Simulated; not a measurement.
# Response to strain in Cs2AgBiBr6

The parent structure is Cs$_{2}$AgBiBr$_{6}$ (space group Fm-3m, No. 225).

```yaml
crystal:
  lattice:
    - [0.00000, 5.59369, 5.59369]
    - [5.59369, 0.00000, 5.59369]
    - [5.59369, 5.59369, 0.00000]
  atoms:
    - { symbol: Bi, position: [0.00000, 0.00000, 0.00000] }
    - { symbol: Ag, position: [0.50000, 0.50000, 0.50000] }
    - { symbol: Cs, position: [0.25000, 0.25000, 0.25000] }
    - { symbol: Cs, position: [0.75000, 0.75000, 0.75000] }
    - { symbol: Br, position: [0.25391, 0.74609, 0.25391] }
    - { symbol: Br, position: [0.25391, 0.74609, 0.74609] }
    - { symbol: Br, position: [0.74609, 0.25391, 0.74609] }
    - { symbol: Br, position: [0.74609, 0.25391, 0.25391] }
    - { symbol: Br, position: [0.25391, 0.25391, 0.74609] }
    - { symbol: Br, position: [0.74609, 0.74609, 0.25391] }
```

Strains are applied to the cell and any free atomic positions relax.

All numbers come from PBEsol (PAW; 420 eV plane waves; no spin-orbit coupling).

Notes on the quantities. energy relative to the base: free energy F.

```tsv
isotropic strain (%)	energy relative to the base (meV/atom)
-3	27.0
-2.25	?
-1.5	6.3
-0.75	1.5
0	0.0
```

Problem. Fit ΔE = Aε² + Bε³ (ε in %) to the rows shown and predict the withheld row.

Solution. Least squares on the printed values gives A = 2.59 and B = -0.14 meV/atom (largest residual 0.0 meV/atom); this predicts 14.7 meV/atom, and the run gives 14.7 meV/atom, in agreement.

Whether these cells are dynamically stable was not tested.
